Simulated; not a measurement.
Start from ZnCu in the CsCl type structure (space group Pm-3m, No. 221; a = 2.964 Å). Axes: x, y, z lie along the cube axes.

Computed with PBE (PAW, scalar-relativistic without spin-orbit coupling).

Before the change:

The shortest interatomic distance comes out as 2.567 Å.

The change: a free-standing slab of 7 layers (14 atoms, 2 a layer) is cut normal to [110], with 15 Å of vacuum and the in-plane cell held at bulk.

**Question.** Estimate the effect on the excess energy per area of both faces.

**Answer.** The excess energy per area of both faces (slab less bulk energy over the cell's area: twice a surface energy) is 2.2 J/m² (uncertain by up to 0.2 J/m²).

**Question.** Estimate the effect on the change of the spacing d23 from its bulk value of 2.096 Å.

**Answer.** The change of the spacing d23 from its bulk value of 2.096 Å comes out as -0.1 %.

**Question.** What happens to the shortest interatomic distance?

**Answer.** The shortest interatomic distance shrinks by 0.038 Å (2.567 Å → 2.529 Å).

The excess energy carries the mismatch between the slab's and the bulk's meshes. Stability against distortions was not tested. All final runs are without spin polarisation.
